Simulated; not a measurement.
**C49 TiSi2 (0 1 0) on silicon (0 0 1), half a monolayer of Se at both interfaces (film strained to the substrate, started from cuts of the bulks and a machine-learned relaxation; slabs Si48 and Ti20Si40Se4, which can lie off the formulas)**

A periodic stack without vacuum, C49 TiSi2 (0 1 0) on silicon (0 0 1), half a monolayer of Se at both interfaces (film strained to the substrate, started from cuts of the bulks and a machine-learned relaxation; slabs Si48 and Ti20Si40Se4, which can lie off the formulas): substrate slab Si48, film Ti20Si40Se4, surface cells [[2, 0], [2, 2]] and [[-1, 2], [-2, -1]], film strained by -3.3 and -2.5 %, outermost planes Si/Si and Si/Si as cut, which need not be the usual terminations and can put a slab off its formula.

The start was prepared with a machine-learned potential, and the result is one local minimum, with the in-plane cell held and forces under 0.04 eV/Å; the film can end far from its bulk form.

The numbers are results of PBE (plane waves to 420 eV, PAW), not measurements. Scalar-relativistic, without spin–orbit coupling; the runs are not spin-polarised; PBE gaps are too small against experiment. Its k-point mesh 4×4×1, Fermi–Dirac width 0.05 eV.

| Item | Result |
|---|---|
| interface area | 59.9 Å² |
| period | 33.00 Å |
| heights between the nearest atoms of the two slabs at the two interfaces | 1.15 and 1.26 Å |
| Si–Si contacts across the interfaces within 1.22 times the sum of covalent radii | 6, mean 2.45 Å |
| Se–Si contacts across the interfaces within 1.22 times the sum of covalent radii | 2, mean 2.40 Å |
| hole barrier (PBE, at the middle of a substrate layer that carries a field) | 0.14 eV |
| electron barrier (PBE, at the middle of a substrate layer that carries a field) | 0.47 eV |
| slope of the mean potential energy in the substrate | -1.3 MV/cm × e |

```yaml
crystal:
  lattice:
    - [7.73573, -0.00001, -0.13669]
    - [-0.00067, 7.73557, -0.05575]
    - [-0.29749, 1.36391, 32.99875]
  atoms:
    - { symbol: Si, position: [0.02166, 0.91385, 0.05959] }
    - { symbol: Si, position: [0.49267, 0.89944, 0.06015] }
    - { symbol: Si, position: [0.97530, 0.41394, 0.05325] }
    - { symbol: Si, position: [0.48334, 0.40233, 0.05503] }
    - { symbol: Si, position: [0.25968, 0.82435, 0.01610] }
    - { symbol: Si, position: [0.75026, 0.00579, 0.03276] }
    - { symbol: Si, position: [0.22977, 0.51489, 0.01989] }
    - { symbol: Si, position: [0.71432, 0.30693, 0.01409] }
    - { symbol: Si, position: [0.75256, 0.14920, 0.13747] }
    - { symbol: Si, position: [0.25222, 0.15290, 0.14298] }
    - { symbol: Si, position: [0.75498, 0.64484, 0.14236] }
    - { symbol: Si, position: [0.25228, 0.63954, 0.13813] }
    - { symbol: Si, position: [0.01098, 0.16525, 0.09832] }
    - { symbol: Si, position: [0.48435, 0.15295, 0.09898] }
    - { symbol: Si, position: [0.98858, 0.65094, 0.09806] }
    - { symbol: Si, position: [0.50911, 0.63970, 0.09930] }
    - { symbol: Si, position: [0.01152, 0.88590, 0.22156] }
    - { symbol: Si, position: [0.50860, 0.88557, 0.22146] }
    - { symbol: Si, position: [0.01346, 0.38276, 0.22451] }
    - { symbol: Si, position: [0.51584, 0.38451, 0.22448] }
    - { symbol: Si, position: [0.25419, 0.88667, 0.17974] }
    - { symbol: Si, position: [0.75539, 0.89581, 0.18061] }
    - { symbol: Si, position: [0.26019, 0.39456, 0.18368] }
    - { symbol: Si, position: [0.76076, 0.38597, 0.18226] }
    - { symbol: Si, position: [0.77180, 0.11408, 0.30630] }
    - { symbol: Si, position: [0.27320, 0.11684, 0.30661] }
    - { symbol: Si, position: [0.77233, 0.63042, 0.30457] }
    - { symbol: Si, position: [0.26923, 0.62896, 0.30577] }
    - { symbol: Si, position: [0.01879, 0.12293, 0.26502] }
    - { symbol: Si, position: [0.51647, 0.12310, 0.26464] }
    - { symbol: Si, position: [0.01612, 0.63400, 0.26365] }
    - { symbol: Si, position: [0.51638, 0.63418, 0.26424] }
    - { symbol: Si, position: [0.02968, 0.85425, 0.39343] }
    - { symbol: Si, position: [0.53202, 0.85488, 0.39236] }
    - { symbol: Si, position: [0.02718, 0.35974, 0.38475] }
    - { symbol: Si, position: [0.53598, 0.37331, 0.38390] }
    - { symbol: Si, position: [0.27527, 0.86578, 0.35057] }
    - { symbol: Si, position: [0.77737, 0.85997, 0.35013] }
    - { symbol: Si, position: [0.27620, 0.36798, 0.34497] }
    - { symbol: Si, position: [0.77772, 0.37112, 0.34293] }
    - { symbol: Si, position: [0.77284, 0.19624, 0.47184] }
    - { symbol: Si, position: [0.28441, 0.19457, 0.45502] }
    - { symbol: Si, position: [0.79431, 0.50403, 0.46822] }
    - { symbol: Si, position: [0.29271, 0.48971, 0.47148] }
    - { symbol: Si, position: [0.01180, 0.11492, 0.43012] }
    - { symbol: Si, position: [0.54385, 0.12187, 0.42537] }
    - { symbol: Si, position: [0.04158, 0.58370, 0.43156] }
    - { symbol: Si, position: [0.53565, 0.59176, 0.43337] }
    - { symbol: Ti, position: [0.44790, 0.54652, 0.90933] }
    - { symbol: Ti, position: [0.85949, 0.34938, 0.91131] }
    - { symbol: Ti, position: [0.26928, 0.14768, 0.91178] }
    - { symbol: Ti, position: [0.63930, 0.95075, 0.91022] }
    - { symbol: Ti, position: [0.04894, 0.74458, 0.90810] }
    - { symbol: Ti, position: [0.73843, 0.66636, 0.78783] }
    - { symbol: Ti, position: [0.13905, 0.46555, 0.78719] }
    - { symbol: Ti, position: [0.53895, 0.26630, 0.78757] }
    - { symbol: Ti, position: [0.93905, 0.06743, 0.78843] }
    - { symbol: Ti, position: [0.33887, 0.86677, 0.78713] }
    - { symbol: Si, position: [0.43683, 0.56897, 0.76931] }
    - { symbol: Si, position: [0.83701, 0.36930, 0.76867] }
    - { symbol: Si, position: [0.23619, 0.16874, 0.76875] }
    - { symbol: Si, position: [0.63719, 0.96904, 0.76908] }
    - { symbol: Si, position: [0.03651, 0.76938, 0.76929] }
    - { symbol: Si, position: [0.74371, 0.64127, 0.92195] }
    - { symbol: Si, position: [0.17801, 0.47455, 0.94902] }
    - { symbol: Si, position: [0.57613, 0.25642, 0.94433] }
    - { symbol: Si, position: [0.95381, 0.04233, 0.92130] }
    - { symbol: Si, position: [0.33994, 0.83784, 0.94486] }
    - { symbol: Si, position: [0.54240, 0.75866, 0.84941] }
    - { symbol: Si, position: [0.94689, 0.55600, 0.84906] }
    - { symbol: Si, position: [0.34660, 0.35720, 0.84983] }
    - { symbol: Si, position: [0.74412, 0.16020, 0.84988] }
    - { symbol: Si, position: [0.14900, 0.95595, 0.84942] }
    - { symbol: Si, position: [0.64579, 0.45784, 0.84979] }
    - { symbol: Si, position: [0.04862, 0.25662, 0.85071] }
    - { symbol: Si, position: [0.44504, 0.05812, 0.84928] }
    - { symbol: Si, position: [0.84445, 0.85690, 0.84947] }
    - { symbol: Si, position: [0.24581, 0.65567, 0.84947] }
    - { symbol: Ti, position: [0.52930, 0.77912, 0.70084] }
    - { symbol: Ti, position: [0.92912, 0.57899, 0.70140] }
    - { symbol: Ti, position: [0.32863, 0.37875, 0.70158] }
    - { symbol: Ti, position: [0.72971, 0.17920, 0.70174] }
    - { symbol: Ti, position: [0.12954, 0.97936, 0.70088] }
    - { symbol: Ti, position: [0.60213, 0.48252, 0.57929] }
    - { symbol: Ti, position: [0.01682, 0.30039, 0.57909] }
    - { symbol: Ti, position: [0.43092, 0.10319, 0.57826] }
    - { symbol: Ti, position: [0.81915, 0.89677, 0.57942] }
    - { symbol: Ti, position: [0.20990, 0.69736, 0.57851] }
    - { symbol: Si, position: [0.52086, 0.79113, 0.56758] }
    - { symbol: Si, position: [0.86798, 0.54880, 0.53830] }
    - { symbol: Si, position: [0.29948, 0.41286, 0.54372] }
    - { symbol: Si, position: [0.72812, 0.19492, 0.54467] }
    - { symbol: Si, position: [0.12352, 0.01753, 0.55647] }
    - { symbol: Si, position: [0.63074, 0.47698, 0.71962] }
    - { symbol: Si, position: [0.03124, 0.27642, 0.71914] }
    - { symbol: Si, position: [0.43156, 0.07601, 0.71966] }
    - { symbol: Si, position: [0.83183, 0.87640, 0.71965] }
    - { symbol: Si, position: [0.23138, 0.67664, 0.71983] }
    - { symbol: Si, position: [0.42001, 0.58720, 0.63933] }
    - { symbol: Si, position: [0.82171, 0.38711, 0.63886] }
    - { symbol: Si, position: [0.22393, 0.19057, 0.63863] }
    - { symbol: Si, position: [0.62445, 0.98908, 0.63977] }
    - { symbol: Si, position: [0.02161, 0.78766, 0.63888] }
    - { symbol: Si, position: [0.72124, 0.68557, 0.63888] }
    - { symbol: Si, position: [0.12098, 0.48859, 0.63861] }
    - { symbol: Si, position: [0.52309, 0.28779, 0.64036] }
    - { symbol: Si, position: [0.92305, 0.08883, 0.63902] }
    - { symbol: Si, position: [0.32240, 0.88896, 0.63870] }
    - { symbol: Se, position: [0.97118, 0.82288, 0.51229] }
    - { symbol: Se, position: [0.35810, 0.98631, 0.50660] }
    - { symbol: Se, position: [0.07613, 0.19977, 0.97535] }
    - { symbol: Se, position: [0.82704, 0.83247, 0.97577] }
```
